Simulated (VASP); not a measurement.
## GaN: band gap against strain

GaN (zinc blende, F-43m, 11.432 Å³/atom and stress up to 0.18 GPa in the relaxed cell, cube axes along x, y and z) under an engineering shear γ in the xy plane. r2SCAN in VASP (plane waves, PAW), 600 eV, 12×12×12 Γ-centred mesh, Gaussian smearing 0.05 eV; ions are relaxed, or left where forces stay under 0.02 eV/Å, within the symmetry of each cell. Gaps are the smallest on the run's k-mesh, which can miss an edge that lies off it, without spin-orbit coupling; in all rows the valence edge lies at Γ and the conduction edge at Γ.

Here s stands for strain and Eg for gap.

| strain (%) | gap (eV) |
|---|---|
| 0.00 | 2.127 |
| 0.50 | 2.110 |
| 1.00 | 2.091 |
| 1.50 | 2.072 |
| 3.00 | ? |

Problem. Fit Eg against s with a straight line, and predict the withheld value at s = 3.00.

Solution. Means: s 0.75000, Eg 2.1000. About the means, the sum of products is -0.046000 and the sum of squares of s is 1.2500; the slope is their ratio. Least squares gives Eg = 2.1276 - 0.03680·s. Residuals (row less fit): -0.0006, 0.0008, 0.0002, -0.0004; standard error 0.0008 (degrees of freedom: 2). Over these rows the gap moves by -3.68 ± 0.07 eV per unit strain. At the withheld row, Eg = 2.1276 - 0.03680 × 3.0 = 2.0172 eV. The calculation gives 2.007 eV, 0.0102 eV below the prediction (8.5 % of the range of Eg in the table). The row lies outside the fitted rows, so this is an extrapolation. From the scatter of the fitted rows alone, a prediction at this place has a standard error of 0.0018 eV, so the miss is 5.7 times that.

A polynomial of degree 2 through the 6 other runs of the series gives 2.007 there, so most of the miss is curvature that the fit leaves out. GaN is here a metastable form; wurtzite is the usual one. Rows are the converged runs of the series near zero and its far end, less any whose ions stayed unrelaxed beside relaxed ones; series whose fitted rows scatter by over a few per cent of the range, as at a crossing or softening among them, aren't shown in this form. Most that stay on the fit to the last digits aren't either.
